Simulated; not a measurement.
Starting geometry of a relaxation of a model of amorphous Si39N56 on silicon (111), as a machine-learned potential (CHGNet) left it. It is a model cell: composition and starting density were chosen by hand.

```xyz
143
Lattice="7.7358 0.0000 0.0000 0.0000 13.3987 0.0000 0.0000 0.0000 19.8214" Properties=species:S:1:pos:R:3 pbc="T T T"
Si     1.5556     1.2677     0.4982
Si     6.8087     4.6316    19.6061
Si     2.4634     7.5448    19.2954
Si     7.2029    11.1305     1.1283
Si     5.4261     0.9173     0.5456
Si     3.5691     3.8951     0.2509
Si     6.6093     7.5499    19.2046
Si     3.6879    11.3174     0.1635
Si     7.4396     0.0373     1.3431
Si     1.5691     3.5916     1.2565
Si     0.6197     6.8529     0.8564
Si     1.4191     9.9658     1.0980
Si     3.5248    13.3477     1.2981
Si     5.5820     3.1597     1.0859
Si     4.0199     5.8572    18.9937
Si     4.7907     9.4328     0.8903
Si     7.6955     0.0318     3.6598
Si     1.9151     3.4280     3.5608
Si     0.2044     6.8259     3.2345
Si     2.0327    10.0478     3.4046
Si     3.8272    13.3533     3.5897
Si     5.8384     3.3525     3.4712
Si     4.0787     6.7177     3.3055
Si     5.9374    10.1008     3.6875
Si     0.0323     2.2793     4.3855
Si     2.0990     5.7082     4.0829
Si     0.1689     8.9299     4.2750
Si     1.9261    12.2077     4.3160
Si     3.8565     2.2250     4.2318
Si     6.0183     5.6230     4.0911
Si     3.9936     8.8980     4.1346
Si     5.7839    12.3107     4.4647
Si     0.2045     2.0070     6.7325
Si     2.0000     5.7917     6.3921
Si     0.2442     8.8680     6.6527
Si     2.0163    11.9466     6.6588
Si     3.8388     1.9603     6.5485
Si     6.3696     5.6342     6.4045
Si     4.2054     8.8266     6.4657
Si     5.8359    12.2620     6.8130
Si     2.0896     0.6732     7.4567
Si     0.6035     4.0140     7.8957
Si     2.2891     7.9414     7.4010
Si     7.7343    11.0151     7.4509
Si     5.8700     1.2298     7.4111
Si     3.6968     4.1823     6.9776
Si     6.1191     7.6993     7.4127
Si     4.0056    10.9466     7.4640
Si     4.4256     1.1651    11.7260
Si     7.2891     5.8055    16.9596
Si     2.0674    13.3468     9.7037
Si     6.4367    10.0991    12.3521
Si     0.3514     5.1239    10.7153
Si     3.2514     8.9865     9.3139
Si     5.0947     1.0291    14.8865
Si     7.2345     1.7140    12.9120
Si     7.2065     7.8067    10.5381
Si     6.4078     0.2059    17.5929
Si     5.0836     9.8834    17.7899
Si     0.2375     3.0989    16.9284
Si     4.0795    12.9383    17.6347
Si     0.7758     8.5777    16.9851
Si     5.7282     4.0128    15.0888
Si     2.5330     7.1777    11.4839
Si     7.4060    11.1344     9.7100
Si     6.8516     5.4283    12.7419
Si     5.1002     6.5228    10.2281
Si     2.4670     6.3968    16.5248
Si     0.7713     4.7027    14.5964
Si     1.6974     2.3415    11.0926
Si     1.3037    11.6838    18.2676
Si     6.7927     0.8285    10.0793
Si     4.6301    11.7872    10.4899
Si     3.3716     4.2769    11.0369
Si     1.6643     1.2821    18.0052
Si     3.5417     5.2731    13.7668
Si     2.8069     2.7112    15.5470
Si     4.8736     6.8184    16.0337
Si     7.4148    11.1331    16.5937
Si     1.4159    11.4110    11.8205
Si     3.9382     9.7143    13.1122
Si     5.7381     3.8386     8.9776
Si     2.3651     0.6678    13.4856
Si     2.0831     8.4521    14.3304
Si     0.3839     0.4859    15.4152
Si     1.3469    11.2835    14.1770
Si     6.3042     8.6887    15.1564
N      3.4762     2.5333    11.3087
N      2.1957     7.8208    17.4719
N      6.2314     7.3130     9.1492
N      0.4927     8.4391    15.1645
N      5.1834     4.6371    13.5569
N      3.7132     7.6136    10.2840
N      5.1486     0.6162    18.6417
N      0.5120     4.9623     0.6921
N      1.0018     5.6685    16.0494
N      1.2028    11.8605    10.2447
N      5.1334    13.3062    16.2497
N      7.3572    12.2154    17.9484
N      4.6013     2.6399    15.5152
N      5.5898     9.1555    13.5982
N      0.2040    10.7692    12.9217
N      0.3357     5.2327     6.7375
N      0.8306     1.1724    10.1063
N      7.0678     9.5500    10.7825
N      4.7877    10.8662    12.0258
N      0.4342    12.1309    15.3692
N      5.7064     9.0452    19.1680
N      7.4422     3.4267    15.2656
N      4.0053    10.6093     9.2788
N      4.6451     4.7920    10.0276
N      2.6783     8.4545    12.6725
N      0.9766    10.2568    17.2692
N      6.0563    10.1027    16.3121
N      4.0968     0.8335    13.4175
N      3.1600     5.6701    12.1573
N      6.1659     1.3148    11.6467
N      7.2930     4.4555     9.3183
N      6.1353     6.7996    11.6220
N      2.4455     4.0587    14.4367
N      6.2686    12.4251    10.0838
N      3.8762     5.8194    17.2348
N      2.0278    12.4408    13.0771
N      1.9804    11.1165    19.7060
N      2.7408    10.1350    14.4708
N      1.9614     1.1529    15.0731
N      5.9711    10.2320     1.9392
N      2.0000     2.8156    17.1253
N      1.1790     1.7330    12.6419
N      2.3399    13.1212    17.6356
N      7.2746     7.4463    17.6140
N      1.6632     4.0215    10.7138
N      5.9651     5.5425    15.8940
N      7.2672     4.2693    17.9390
N      3.6781    13.2855    10.6670
N      7.6932     1.2936    17.0805
N      5.3453     4.5044     7.3881
N      0.9834     6.8721    10.7095
N      3.2424     6.8669    14.9048
N      4.2911    11.3258    18.2291
N      5.7299     6.0777    19.3593
N      5.8820     1.9609     9.0553
N      6.7785     0.9080    14.3486
```

These are PBE, scalar-relativistic without spin-orbit coupling (plane waves to 420 eV, PAW) values and carry that method's errors. Sampling: a 2×1×1 Γ-centred mesh; Fermi-Dirac width 0.05 eV; no spin polarisation. The cell may change along c alone.

Bonds are counted up to Si-Si 2.60 Å, Si-N 2.16 Å, N-N 1.70 Å. Two cations that share two anions don't count as bonded, nor two that share one unless they lie closer than Si-Si 2.38 Å.

**Question.** What does the relaxation do?

**Answer.** The energy falls by 35 meV/atom in 21 steps, and the largest force component goes from 1.90 to 0.027 eV/Å. The calculation finished and met its thresholds. The volume changes by +0.1 %, to 2057.0 Å³ (the energy change holds a step of up to some meV/atom where a fresh plane-wave basis is taken at the new cell). Stress components of up to 5.6 GPa stay. Mean coordination at one set of cut-offs (Si-Si bonds included; crystal and film together): Si 3.86 to 3.86, N 3.04 to 3.04. A later run seeded with moments kept them and lay lower, so this end isn't the lowest state found.

**Question.** Which 6 atoms move most, and how (Å, apart from the cell's own change and a common shift)?

**Answer.** 
```
atom     dx     dy     dz
----  -----  -----  -----
Si54  -0.27   0.35   0.45
Si4    0.04  -0.35   0.30
Si59  -0.08  -0.38  -0.20
Si6   -0.03  -0.30  -0.30
Si80   0.26  -0.27  -0.17
Si12   0.06  -0.31  -0.22
```
